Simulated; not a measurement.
**How the smallest direct gap on the k points sampled of LiNbO3 (R-3c, No. 167, 10 atoms in the cell; start mp-552588; high-temperature phase) moves with the method**

No measured value is used here.

```
level (code)                                 value (eV)  cell (Å³/atom)
-------------------------------------------  ----------  --------------
r²SCAN+rVV10                               [?]           10.54
dielectric-dependent PBEsol hybrid        3.94           10.58
HSE06                                     4.07           10.58
PBE0                                      4.80           10.58
```

**Question.** What belongs in the gaps?

**Answer.** 
- r²SCAN+rVV10, value (eV): 3.10

At these levels the smallest gap is indirect and lower: r²SCAN+rVV10 3.00, dielectric-dependent PBEsol hybrid 3.84, HSE06 3.96, PBE0 4.71 eV. Computed values are for a static lattice. Levels without +SOC have no spin–orbit coupling; where heavier elements are present it shifts gaps, mostly down, and can invert bands.  Values are at the PBEsol cell; r²SCAN+rVV10 at the level's own equilibrium cell. Cutoffs and k meshes differ between the levels. The program's density-functional and Hartree–Fock values are scalar-relativistic unless marked +SOC, with PAW data made under PBE.

A start named mp-… is a Materials Project structure, which need not be a measured phase.
